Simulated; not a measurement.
Band offsets of InP less AlAs at a (111) junction, both in the zinc blende type on the lattice of AlAs, plain interfaces, from a 4/5 superlattice relaxed at PBE. Every level ran on that geometry; hybrids on coarser meshes.

Levels used, each named beside its values: PBE (plane waves to 420 eV, PAW); HSE06 (plane waves to 420 eV, PAW); HSE06 with spin-orbit coupling (plane waves to 420 eV, PAW). Geometries and values that name no level are of the first. Values not marked SOC have no spin–orbit coupling; PBE gaps are too small against experiment. Its k-point mesh 9×9×1, Fermi–Dirac width 0.01 eV. HSE06 ran on meshes of its own (6×6×2, 6×6×1); its edges and gaps are taken over the mesh and over extra points off it, mostly where PBE has its edges.

```json
[
 {"level": "PBE", "valence offset (eV)": "+0.39", "conduction offset (eV)": "-0.63", "alignment": "–"},
 {"level": "HSE06 edges, PBE line-up", "valence offset (eV)": "?", "conduction offset (eV)": "?", "alignment": "–"},
 {"level": "HSE06", "valence offset (eV)": "?", "conduction offset (eV)": "?", "alignment": "–"},
 {"level": "HSE06+SOC", "valence offset (eV)": "?", "conduction offset (eV)": "?", "alignment": "–"}
]
```

Question: Complete the blanks.

Answer: 
- HSE06 edges, PBE line-up, valence offset (eV): +0.42
- HSE06 edges, PBE line-up, conduction offset (eV): -0.47
- HSE06, valence offset (eV): +0.38
- HSE06, conduction offset (eV): -0.51
- HSE06+SOC, valence offset (eV): +0.32
- HSE06+SOC, conduction offset (eV): -0.51

Against the last row, PBE's valence offset differs by +0.07 eV and its conduction offset by -0.12 eV (PBE less that row).
